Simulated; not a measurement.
A zone-centre phonon calculation of N2 (Pa-3, 8 atoms in the cell) with the program.

Level of theory: PBE (plane waves, PAW).

```xyz
8
Lattice="5.6783 0.0000 0.0000 0.0000 5.6783 0.0000 0.0000 0.0000 5.6783" Properties=species:S:1:pos:R:3 pbc="T T T"
N      5.3603     3.1571     2.5211
N      2.5211     5.3603     3.1571
N      5.3603     5.3603     5.3603
N      0.3180     0.3180     0.3180
N      3.1571     2.5211     5.3603
N      3.1571     0.3180     2.5211
N      2.5211     3.1571     0.3180
N      0.3180     2.5211     3.1571
```

Reference input (self-consistent single point, DFT, PBE, plane waves, default PAW files): basis.ecutwfc = 420 eV; kpoints.mp_grid.grid = 5 5 5; hamiltonian.xc = pbe; hamiltonian.pseudopotentials = {kind: paw} (the program's default PAW files); scf.occupations.method = fermi_dirac; scf.occupations.width = 0.02 eV. This run's input differs from it in these lines:

Input:
```diff
@@ -15,3 +15,3 @@
 basis:
-  ecutwfc: 420.0
+  ecutwfc: 250.0
 kpoints:
@@ -22,7 +22,7 @@
 scf:
-  occupations: { method: fermi_dirac, width: 0.02 }
-output:
-  forces: true
-  eigenvalues: true
-  stress: true
+  occupations: { method: fixed }
+phonons:
+  method: dfpt
+  dielectric: true
+  rigid_motions: translations
```

Log, with long lists cut:

```
SCF iter   1: F=—  HF=-3064.388968 eV  |F-HF|=—  |Δ(HF+E_count)|=         —  Δρ=2.62e-2  dr2=4.44e-1  ethr=1.77e-3  ⟨swp⟩=3.1  Hψ=6677  notcnv=0  defer=138
all-band conjugate gradients solve this SCF's bands
preconditioner: auto → Resta (q_TF=auto, 2.117 Å⁻¹)
SCF iter   2: F=—  HF=-3064.278116 eV  |F-HF|=—  |Δ(HF+E_count)|=   1.11e-1  Δρ=1.08e-2  dr2=4.71e-2  ethr=1.11e-3  ⟨swp⟩=3.0  Hψ=3787  notcnv=0  defer=247
   [... lines left out ...]
SCF iter   5: F=—  HF=-3064.286410 eV  |F-HF|=—  |Δ(HF+E_count)|=   3.86e-6  Δρ=1.85e-5  dr2=3.35e-7  ethr=1.78e-8  ⟨swp⟩=2.3  Hψ=2916  notcnv=0  defer=124
SCF iter   6: F=—  HF=-3064.286411 eV  |F-HF|=—  |Δ(HF+E_count)|=   3.50e-7  Δρ=2.55e-6  dr2=5.45e-9  ethr=8.37e-10  ⟨swp⟩=3.0  Hψ=3091  notcnv=0  defer=124
SCF iter   7: F=—  HF=-3064.286411 eV  |F-HF|=—  |Δ(HF+E_count)|=   1.54e-9  Δρ=3.80e-7  dr2=1.57e-10  ethr=1.36e-11  ⟨swp⟩=2.0  Hψ=2648  notcnv=0  defer=124
SCF iter   8: F=-3064.286411 eV  HF=-3064.286411 eV  |F-HF|=9.09e-13  |Δ(HF+E_count)|=  1.59e-10  Δρ=2.95e-8  dr2=1.34e-12  ethr=1.00e-12  ⟨swp⟩=9.4  Hψ=8916  notcnv=0
SCF 1 converged in 8 iterations: F = -3064.286411 eV  dr2 = 1.34e-12
DFPT response loops at Γ: preconditioner auto → none (the input reference at scf.mixing.eps_inf says where Resta's filter doesn't serve); β = 0.50 …
Free energy (F): -3064.286411 eV
Internal energy: -3064.286411 eV  (E = F + TS)
E sigma→0 (E₀):  -3064.286411 eV
Fermi energy:    -5.635842 eV
--- Phonons (Γ-DFPT): 1 representative perturbation + reference, on 63 of 125 k-points (Σ response iterations 4) ---
  k mesh reduced under 1 symmetry operation, with k and −k counted as one. Each operation leaves every solved perturbation unchanged …
  ASR residual: 3.983e-4 → 0.000e0 eV/Å²; symmetrization residual: 7.419e-7 eV/Å²
   [... lines left out ...]
  k-mesh period / interband length: 28.4 Å / 0.61 Å = 46.86 at k = (0.2000, 0.2000, 0.4000), direct gap 7.834 eV — 14 or more, which is no proof of convergence
   [... lines left out ...]
         61.38      1             0.0000
         66.97      2             0.0004
         66.98      1             0.0002
   [... 8 lines left out ...]
  optical modes at Γ + LO–TO along q̂ = [0.0000, 0.0000, 1.0000]:
      ω (cm⁻¹)  modes    IR ((D/Å)²/amu)
         61.38      1             0.0000
         66.97      2             0.0004
         66.98      1             0.0002
   [... 8 lines left out ...]
```

The run converged in 8 iterations. 

Summary of the result:
```
Property                                                                                                                                                                                       Result
----------------------------------------------------------------------------------------  -----------------------------------------------------------------------------------------------------------
Free energy E − TS (on the zero of these files)                                                                                                                                         -3064.2864 eV
Top of the valence band (on the code's own zero)                                                                                                                                             -5.64 eV
Gap on the k-point mesh                                                                                                                                                                       7.45 eV
Zone-centre frequencies (cm⁻¹; negative means imaginary)                                  0, 0, 0, 61, 67, 67, 67, 74, 74, 99, 99, 99, 207, 207, 209, 209, 209, 216, 216, 216, 2314, 2316, 2316, 2316
ε∞ at this k-point mesh, which may be far from converged in small-gap cells (xx, yy, zz)                                                                                             1.59, 1.59, 1.59
Born charges at this mesh (mean of the diagonal, e)                                                                                    N 0.00, N 0.00, N 0.00, N 0.00, N 0.00, N 0.00, N 0.00, N 0.00
```

The starting cell has typed, rounded lattice constants, without a prior relaxation at this level. Its lattice was rescaled by up to half a per cent. The cutoff lies below the one recommended for these files, and the bond length wasn't relaxed at it. The eight modes at 207 to 216 cm⁻¹ are librations of the molecules and come out far too stiff: they are a numerical artefact of this setup, not a property of solid nitrogen.

Cost on one core of a shared machine: roughly 40 s.
